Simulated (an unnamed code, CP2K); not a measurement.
An unnamed-code input for a self-consistent single point of La₂Cu₂SeSO₂ (P4mm, 8 atoms in the cell) (DFT, PBEsol, plane waves, PAW files made with PBE):

Unnamed-code input:
```yaml
crystal:
  lattice:
    - [4.061437, 0.000000, 0.000000]
    - [0.000000, 4.061437, 0.000000]
    - [0.000000, 0.000000, 8.768164]
  atoms:
    - { symbol: La, position: [0.500000, 0.500000, 0.858850] }
    - { symbol: La, position: [0.000000, 0.000000, 0.145900] }
    - { symbol: Cu, position: [0.000000, 0.500000, 0.491630] }
    - { symbol: Cu, position: [0.500000, 0.000000, 0.491630] }
    - { symbol: Se, position: [0.000000, 0.000000, 0.668150] }
    - { symbol: S, position: [0.500000, 0.500000, 0.338670] }
    - { symbol: O, position: [0.000000, 0.500000, 0.002590] }
    - { symbol: O, position: [0.500000, 0.000000, 0.002590] }
basis:
  ecutwfc: 420.0
kpoints:
  mp_grid: { grid: [5, 5, 3] }
hamiltonian:
  xc: pbesol
  pseudopotentials: { paw: { folder: ./paw }, kind: paw }
scf:
  occupations: { method: fermi_dirac, width: 0.02 }
output:
  forces: true
  eigenvalues: true
  stress: true
```

### Question
Write the same calculation as an input for CP2K.

### Answer
One input that does it (others would too):

```
&GLOBAL
  PROJECT calc
  RUN_TYPE ENERGY_FORCE
  PRINT_LEVEL LOW
&END GLOBAL
&FORCE_EVAL
  METHOD Quickstep
  STRESS_TENSOR ANALYTICAL
  &DFT
    BASIS_SET_FILE_NAME BASIS_MOLOPT
    BASIS_SET_FILE_NAME BASIS_MOLOPT_UCL
    POTENTIAL_FILE_NAME GTH_POTENTIALS
    &QS
      METHOD GPW
      EPS_DEFAULT 1E-10
    &END QS
    &MGRID
      CUTOFF 600
      REL_CUTOFF 50
      NGRIDS 5
    &END MGRID
    &SCF
      SCF_GUESS ATOMIC
      EPS_SCF 1E-7
      MAX_SCF 100
      ADDED_MOS 12
      &DIAGONALIZATION
        ALGORITHM STANDARD
      &END DIAGONALIZATION
      &MIXING
        METHOD BROYDEN_MIXING
        ALPHA 0.3
        NBUFFER 10
        BETA 1
      &END MIXING
      &SMEAR ON
        METHOD FERMI_DIRAC
        ELECTRONIC_TEMPERATURE [K] 232.09
      &END SMEAR
    &END SCF
    &KPOINTS
      SCHEME MONKHORST-PACK 5 5 3
    &END KPOINTS
    &XC
      &XC_FUNCTIONAL
        &PBE
          PARAMETRIZATION PBESOL
        &END PBE
      &END XC_FUNCTIONAL
    &END XC
    &PRINT
      &MO
        EIGENVALUES T
        OCCUPATION_NUMBERS T
        NDIGITS 8
        FILENAME mo
        &EACH
          QS_SCF 0
        &END EACH
        ADD_LAST NUMERIC
      &END MO
      &MULLIKEN OFF
      &END MULLIKEN
    &END PRINT
  &END DFT
  &SUBSYS
    &CELL
      A 4.06143700 0.00000000 0.00000000
      B 0.00000000 4.06143700 0.00000000
      C 0.00000000 0.00000000 8.76816400
      PERIODIC XYZ
    &END CELL
    &COORD
      SCALED
      La       0.50000000     0.50000000     0.85885000
      La       0.00000000     0.00000000     0.14590000
      Cu       0.00000000     0.50000000     0.49163000
      Cu       0.50000000     0.00000000     0.49163000
      Se       0.00000000     0.00000000     0.66815000
      S        0.50000000     0.50000000     0.33867000
      O        0.00000000     0.50000000     0.00259000
      O        0.50000000     0.00000000     0.00259000
    &END COORD
    &KIND La
      BASIS_SET DZVP-MOLOPT-SR-GTH-q11
      POTENTIAL GTH-PBE-q11
    &END KIND
    &KIND Cu
      BASIS_SET DZVP-MOLOPT-SR-GTH-q11
      POTENTIAL GTH-PBE-q11
    &END KIND
    &KIND Se
      BASIS_SET DZVP-MOLOPT-SR-GTH-q6
      POTENTIAL GTH-PBE-q6
    &END KIND
    &KIND S
      BASIS_SET DZVP-MOLOPT-SR-GTH-q6
      POTENTIAL GTH-PBE-q6
    &END KIND
    &KIND O
      BASIS_SET DZVP-MOLOPT-SR-GTH-q6
      POTENTIAL GTH-PBE-q6
    &END KIND
  &END SUBSYS
  &PRINT
    &FORCES ON
    &END FORCES
    &STRESS_TENSOR ON
    &END STRESS_TENSOR
  &END PRINT
&END FORCE_EVAL
```

Basis settings and potentials, where a program has them, do not carry over. This input uses DFT PBEsol, GPW, DZVP-MOLOPT-SR-GTH basis, GTH-PBE potentials (GTH_POTENTIALS).

The starting cell comes from a database of computed structures (which also holds hypothetical and non-ambient phases and stackings), without a prior relaxation at this level. Its lattice was rescaled by a random factor within 2.5 % of one.
